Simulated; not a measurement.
# HfC: stress against strain

HfC (rock salt, Fm-3m, 12.579 Å³/atom at rest, cube axes along x, y and z) under a strain ε along a cube axis (axis z), the other axes held. PBE in a plane-wave DFT program (PAW, default set), 420 eV, 21×21×21 Γ-centred mesh, Fermi-Dirac smearing 0.10 eV; ions are relaxed within the symmetry of each cell. Stress is positive for a compressed cell.

Here s stands for strain and y for stress zz.

```
strain (%)  stress zz (GPa)
----------  ---------------
-3.00                     ?
-1.50                  8.13
-1.00                  5.28
-0.50                  2.57
0.00                   0.01
0.50                  -2.42
1.00                  -4.71
1.50                  -6.88
```

Fit y of the 7 rows that show it with a straight line. Means: s 0, y 0.283. About the means, the sum of products is -35.000 and the sum of squares of s is 7.0000; the slope is their ratio. Least squares gives y = 0.283 - 5.0000·s. Residuals (row less fit): 0.347, -0.003, -0.213, -0.273, -0.203, 0.007, 0.337; standard error 0.281 (degrees of freedom: 5). The slope gives the elastic constant C11 = 500 ± 11 GPa.

Task: Estimate the missing y (s = -3.00); what did the run itself give?

Result: y = 0.283 - 5.0000 × (-3.0) = 15.283 GPa. The calculation gives 17.61 GPa, 2.327 GPa above the prediction (9.5 % of the range of y in the table). The row lies outside the fitted rows, so this is an extrapolation. From the scatter of the fitted rows alone, a prediction at this place has a standard error of 0.438 GPa, so the miss is 5.3 times that.

One order more, fitted to all 13 runs of the series, follows each within 0.05, so the miss is the next term of a smooth law. In a metal these values are sensitive to mesh and smearing; energies are taken to zero smearing, stresses follow the free energy. Rows are the converged runs of the series near zero and its far end; series whose fitted rows scatter by over a few per cent of the range, as at a crossing or softening among them, aren't shown in this form. Most that stay on the fit to the last digits aren't either.
